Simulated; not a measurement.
Adsorption energy and surface dipole of F on the 1x1 (100) surface of rock-salt TiC (cut with top plane C + Ti), one in a 2x1 cell, started at the site 'top Ti', worked from the runs' numbers; total energies count from the potentials' own zero.

Host crystal: rock-salt TiC, a metal or without a clear band gap (PBE).

These are PBE (plane waves to 420 eV, PAW) values and carry that method's errors.

Slab: 17 atoms, 6.6 Å thick at the start under the adsorbate (thin: gaps and levels are the slab's own); k 5x10x1, smearing 0.1 eV, dipole-corrected; 8 atoms held, the rest relaxed; symmetry of the start imposed; no spin, no spin-orbit, no U, no dispersion correction. At the end it is bonded to Ti. In PBE it is, or lies within 0.03 eV of, the lowest of the starts that converged.

```json
[
 {"quantity": "slab with the adsorbate", "value": "-22822.574 eV"},
 {"quantity": "clean slab, same cell and mesh", "value": "-22014.297 eV"},
 {"quantity": "reference, ½ F2(g)", "value": "-805.593 eV"},
 {"quantity": "area of the cell", "value": "18.78 Å²"},
 {"quantity": "change of the step from the bottom to the top vacuum level", "value": "2.568 eV"}
]
```

Task: What is the adsorption energy against this reference?

Result: E(slab + adsorbate) − E(slab) − E(reference) = -2.68 eV, so in this state the adsorbate is more stable than in the reference, at a coverage of 5.33 a nm².

Task: What dipole does adsorption add to the slab along the outward normal (Helmholtz relation, ε₀ = 0.005526 e/(V·Å))?

Result: p = −ε₀·A·ΔV = -0.267 e·Å = -1.28 D; its negative end points to the vacuum, which raises the vacuum level.
